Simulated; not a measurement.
Surface energy of the (210) surface of rock-salt ZrN in its 1x1 cell (cut with top plane N + Zr, bottom plane N + Zr), outermost plane spacing 1.03 Å in the ideal cut, worked from total energies, which count from the potentials' own zero.

Computed with PBE (plane waves to 420 eV, PAW).

Set-up: 22 atoms, N11Zr11, 10.3 Å thick at the start (thin: gaps and levels are the slab's own); mesh 9x8x1; 0.1 eV smearing; dipole correction on; all atoms relaxed; held to the part of the start's symmetry that mesh and held atoms allow; no spin, no spin-orbit, no U.

| quantity | value |
|---|---|
| slab, N11Zr11 | -50278.4408 eV |
| bulk cell, NZr, on the slab's in-plane mesh | -4571.3118 eV |
| area of one face | 23.603 Å² |

Problem. What surface energy follows, as the mean over the slab's two faces?

Solution. the slab holds N = 11 bulk cells, so E(slab) − N·E(bulk) = 5.990 eV. Divided by 2A = 47.21 Å² this is 126.9 meV/Å², and with 1 eV/Å² = 16.02 J/m², γ = 2.03 J/m².
